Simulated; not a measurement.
**NbSi2, element substitutions**

Start from NbSi2 (space group P6_422, No. 181; a = 4.768 Å, c = 6.576 Å).

Each row replaces one element on all its sites; cell and atoms are relaxed.

The values are results of plane-wave PAW DFT at the PBEsol level (unnamed code 420 eV), no spin-orbit coupling, not measurements.

| variant | density | shortest interatomic distance | c/a ratio |
|---|---|---|---|
| base | 5.74 g/cm³ | 2.558 Å | 1.379 |
| Nb → Tl | 6.29 g/cm³ | 2.408 Å | 0.990 |
| Nb → Ta | 9.18 g/cm³ | 2.551 Å | 1.379 |
| Si → Co | 9.33 g/cm³ | 2.493 Å | 1.414 |

The magnetic state is the one reached from the starting moments; the real material's order can differ, and small cells can't hold many antiferromagnetic ones. Whether these cells are dynamically stable was not tested. As relaxed here, TlSi2 is a hypothetical phase, not in the database extracts checked. NbCo2 in this structure is hypothetical too: the real compound is a cubic Laves phase. Starting moments died away, wholly or in part, for Si → Co; another magnetic solution may exist. Spin-polarised in the final run: NbCo2; the other runs are not. An odd electron count without spin: TlSi2, NbSi2 and TaSi2. TlSi2 changed shape or symmetry markedly on relaxing and may have left the parent's structure type.
